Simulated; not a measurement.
We look at the energy change on adding Zr3H6 to slab B from Zr (hcp) and H2 (gas). Reaction: cell B + 3 Zr (hcp) + 3 H2 (gas) → cell A. The sign is products less reactants.

Cell A: a slab of composition Zr7H6 built on Zr (hcp, P6₃/mmc) (0001), with 4 atoms on that crystal's sites, 13 atoms, hexagonal cell of 3.23 Å (9.0 Å²), symmetry Cm within 0.02 Å, 17.4 Å thick under 15 Å of vacuum, in-plane vectors held at the crystal's; planes from bottom to top: Zr × 4 | H | Zr | H × 2 | Zr | H × 2 | Zr | H, its two faces unlike (dipole correction applied); foreign atoms: H bound to 4 Zr at 2.05–2.12 Å; H bound to 4 Zr at 2.02–2.09 Å; H bound to 4 Zr at 2.07 Å; H bound to 4 Zr at 2.04–2.14 Å; H bound to 3 Zr at 2.10 Å; H bound to 4 Zr at 2.03–2.15 Å; against B it holds Zr3H6 more, on a cell with one atom a plane; spin state with PBE: run without spin, k-point mesh 16×16×1.
```
CELL_PARAMETERS angstrom
      3.23091     0.00000     0.00000
      1.61546     2.79805     0.00000
      0.00000     0.00000    32.86783
ATOMIC_POSITIONS crystal
  Zr 0.41132 0.41132 0.24244
  Zr 0.74914 0.74914 0.31667
  Zr 0.40177 0.40177 0.39756
  Zr 0.75468 0.75468 0.47588
  H  0.51659 0.51659 0.58787
  H  0.84586 0.84586 0.53753
  H  0.85918 0.85918 0.67955
  H  0.19106 0.19106 0.62704
  H  0.19599 0.19599 0.77205
  H  0.52906 0.52906 0.71778
  Zr 0.18420 0.18420 0.56193
  Zr 0.52555 0.52555 0.65249
  Zr 0.86274 0.86274 0.74248
```

Cell B: a slab of Zr (hcp, P6₃/mmc) cut along (0001), 4 atoms, hexagonal cell of 3.23 Å (9.0 Å²), symmetry P-3m1 within 0.02 Å, 7.6 Å thick under 16 Å of vacuum, in-plane vectors held at the crystal's; planes from bottom to top: Zr × 4; all atoms within 0.5 Å of the crystal's sites, in a cell too small to show a reconstruction; spin state with PBE: run without spin, k-point mesh 16×16×1.
```
Zr
1.0
    3.23091     0.00000     0.00000
    1.61546     2.79805     0.00000
    0.00000     0.00000    23.76758
Zr
4
Cartesian
  1.61546   0.93268   8.10424
  3.23091   1.86537  10.53870
  1.61546   0.93268  13.22888
  3.23091   1.86537  15.66334
```

Reference: Zr (hcp, P6₃/mmc), 2 atoms in the cell, the relaxed perfect crystal repeated, atoms not moved again, k-point mesh 16×16×9 on the run's own vectors.

Reference: an isolated H2 molecule (singlet) in a box of 11 × 11 × 13 Å.

All numbers come from an electronic-structure code, plane waves with PAW, its PAW set soft_1, cutoff 420 eV, 500 eV for r2SCAN. The structures are at rest with PBE, within the held lattices; other levels are single points on them. Neutral cells; Fermi-Dirac smearing of at most 0.10 eV in the solids, energies taken to zero width. The lattices are those relaxed with PBE or held as stated, so at other levels the solids can be strained, which adds to the spread. A dispersion term (D3(BJ), or D4 for r2SCAN) was computed beside these levels and is taken off wherever the name lacks it. Nuclei at rest; no vibrational terms. The structures are the rest points that the relaxations reached, not proven lowest. No correction for cell size. Cell A has symmetry Cm within 0.02 Å and got no random move, so less symmetric positions, which may lie lower, weren't tried.

What is the computed value (r2SCAN)?

-5.76 eV, for cell B + 3 Zr (hcp) + 3 H2 (gas) → cell A.

What do the other levels give, and how wide is the spread?


```json
[
 {"Functional": "PBE", "value (eV)": "-5.15", "less r2SCAN": "0.61"}
]
```

The levels shown span 0.61 eV, from r2SCAN (-5.76) to PBE (-5.15).
